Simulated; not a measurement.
Zinc-blende ZnO (metastable phase), treated with r²SCANh (plane waves, PAW).

Settings: plane-wave cutoff 520 eV, 8×8×8 k mesh, Fermi–Dirac smearing 0.01 eV, scalar-relativistic PAW data made under PBE.

The direct gap at Γ against volume; x = 100 ln(V/11.821 Å³). One gap is withheld.

```csv
V (Å³/atom),x,gap (eV)
11.137,-5.96,?
11.430,-3.36,2.078
11.821,0.00,2.017
12.016,1.64,1.987
12.309,4.05,1.941
```

Problem. Fit a straight line to the rows shown, give the volume deformation potential and predict the withheld gap.

Solution. Means of the 4 rows: x̄ = 0.583, ȳ = 2.0057 eV. Σ(x − x̄)(y − ȳ) = -0.5357 and Σ(x − x̄)² = 29.024, so the slope is -0.0185 eV per unit of x, and dE_g/d ln V = -1.8 eV. At x = -5.96: 2.0057 + (-0.0185) × (-5.96 − (0.583)) = 2.127 eV. The run gives 2.124 eV, 0.003 eV below the line.

Measured, for comparison: band gap 3.27 eV (temperature not stated, no zero-point or thermal correction, thin film (phase not grown in bulk); the source names no primary; as tabulated in Aras and Kılıç (2014), arXiv:1312.4272). Computed (at the computed equilibrium volume, 11.728 Å³/atom) less measured: band gap -1.24 eV.

The program is a first-principles code.
